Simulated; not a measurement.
# Response to strain in MoS2

Base system: MoS2 in the 3R-MoS2 type structure (space group R3m, No. 160; layered, stacked along the Cartesian z axis).

```yaml
crystal:
  lattice:
    - [1.57661, 0.91026, 5.99789]
    - [-1.57661, 0.91026, 5.99789]
    - [0.00000, -1.82051, 5.99789]
  atoms:
    - { symbol: Mo, position: [0.00002, 0.00002, 0.00002] }
    - { symbol: S, position: [0.75353, 0.75353, 0.75353] }
    - { symbol: S, position: [0.57975, 0.57975, 0.57975] }
```

Cartesian axes are those of the cell as printed.

Strains are applied to the cell and any free atomic positions relax; under biaxial strain the out-of-plane vector relaxes too; under stress the whole cell relaxes.

Levels (PAW, earlier PAW set): PBE-D3(BJ) (420 eV, spin-orbit coupling left out); r2SCAN+rVV10 (500 eV, spin-orbit coupling left out).

The base cell above is that of PBE-D3(BJ); each level relaxes its own structures.

| case | band gap, PBE-D3(BJ) | band gap, r2SCAN+rVV10 |
|---|---|---|
| biaxial strain −2.91 %, plane normal [001], relaxed out of plane | 0.88 eV | [?] |
| biaxial strain −2.36 %, plane normal [001], relaxed out of plane | 0.85 eV | 1.15 eV |
| biaxial strain −1.04 %, plane normal [001], relaxed out of plane | 0.80 eV | 1.08 eV |
| biaxial strain −0.99 %, plane normal [001], relaxed out of plane | 0.80 eV | [?] |
| biaxial strain −0.85 %, plane normal [001], relaxed out of plane | 0.79 eV | [?] |
| biaxial strain −0.54 %, plane normal [001], relaxed out of plane | 0.78 eV | 1.06 eV |
| biaxial strain +2.28 %, plane normal [001], relaxed out of plane | 0.52 eV | [?] |
| isotropic strain −0.45 % | 0.74 eV | 1.01 eV |
| uniaxial strain ε_yy = +2.02 % | 0.76 eV | 0.83 eV |
| uniaxial stress, 3 GPa compression along x | 0.78 eV | 1.05 eV |
| strain tensor (xx, yy, zz, yz, xz, xy) = (−0.17, +1.67, −1.38, −0.79, −0.09, −2.24) % | 0.72 eV | [?] |
| strain tensor (xx, yy, zz, yz, xz, xy) = (−2.43, −2.42, +0.95, −0.02, −0.52, +0.67) % | 0.86 eV | [?] |

### Question
What belongs in the blanks?

### Answer

- biaxial strain −2.91 %, plane normal [001], relaxed out of plane, band gap, r2SCAN+rVV10: 1.19 eV
- biaxial strain −0.99 %, plane normal [001], relaxed out of plane, band gap, r2SCAN+rVV10: 1.08 eV
- biaxial strain −0.85 %, plane normal [001], relaxed out of plane, band gap, r2SCAN+rVV10: 1.07 eV
- biaxial strain +2.28 %, plane normal [001], relaxed out of plane, band gap, r2SCAN+rVV10: 0.55 eV
- strain tensor (xx, yy, zz, yz, xz, xy) = (−0.17, +1.67, −1.38, −0.79, −0.09, −2.24) %, band gap, r2SCAN+rVV10: 0.82 eV
- strain tensor (xx, yy, zz, yz, xz, xy) = (−2.43, −2.42, +0.95, −0.02, −0.52, +0.67) %, band gap, r2SCAN+rVV10: 1.14 eV

PBE-D3(BJ) lies below r2SCAN+rVV10 in every row, by 0.03 eV to 0.31 eV. They disagree on the order of uniaxial strain ε_yy = +2.02 % and isotropic strain −0.45 %.

Beyond what the load breaks, stability against distortions was not tested.
